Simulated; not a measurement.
Band offset of BeTe/MgSe (110) on MgSe by the potential line-up, from a (110) superlattice of 4 layers of BeTe and 6 of MgSe (both in the zinc blende type), in-plane lattice that of MgSe; the cell holds Be4Te4Mg6Se6 (MgSe held in this type, which need not be the stable form). Offsets are the edge of MgSe less that of BeTe.

Values marked by level come from PBE (plane waves to 420 eV, PAW); HSE06 (plane waves to 420 eV, PAW). Geometries and values that name no level are of the first. Scalar-relativistic, without spin–orbit coupling; with elements this heavy it can move edges by tenths of an eV. Its k-point mesh 6×4×1, Fermi–Dirac width 0.01 eV. HSE06 ran on meshes of its own (5×4×5); its edges and gaps are taken over the mesh and over extra points off it, mostly where PBE has its edges.

```tsv
quantity (eV)	BeTe	MgSe
valence edge over the bulk's mean potential (HSE06)	0.183	-0.403
conduction edge over the same (HSE06)	2.686	3.103
```

In the superlattice the mean electrostatic potential energy in MgSe lies -1.220 eV against that in BeTe (PBE).

**Question.** Work out the offsets and the type of alignment.

**Answer.** Valence: -0.403 − (0.183) + (-1.220) = -1.81 eV. Conduction: 3.103 − (2.686) + (-1.220) = -0.80 eV. The junction is type II (staggered).
